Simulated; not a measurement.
Base system: SiC (space group P6_3mc, No. 186; a = 3.094 Å, c = 10.129 Å).

(Cell as relaxed with PBE.)

Levels (PAW, earlier PAW set): PBE (420 eV, no spin-orbit coupling); PBEsol (420 eV, no spin-orbit coupling).

Each level relaxes its own structure.

```csv
base,PBE,PBEsol
volume per atom,10.50 Å³,10.33 Å³
lattice parameter a,5.847 bohr,5.817 bohr
band gap,2.22 eV,2.12 eV
```

Perturbation: a hydrostatic pressure of 45 GPa.

```
quantity             PBE  PBEsol
---------------  -------  ------
band gap         2.24 eV       …
volume per atom  8.98 Å³       …
```

Question: Predict the PBEsol column.

Answer: 
- band gap, PBEsol: 2.14 eV
- volume per atom, PBEsol: 8.88 Å³

PBE's band gap lies 0.106 eV above PBEsol's; PBE's volume per atom lies 0.10 Å³ above PBEsol's (1.1 %). Neither level is exact; PBEsol is the comparison here, not a measurement.

Load acts through the strain it causes; cell and atoms are relaxed under it. No phonon test of stability was made. No other phases were tried under pressure.
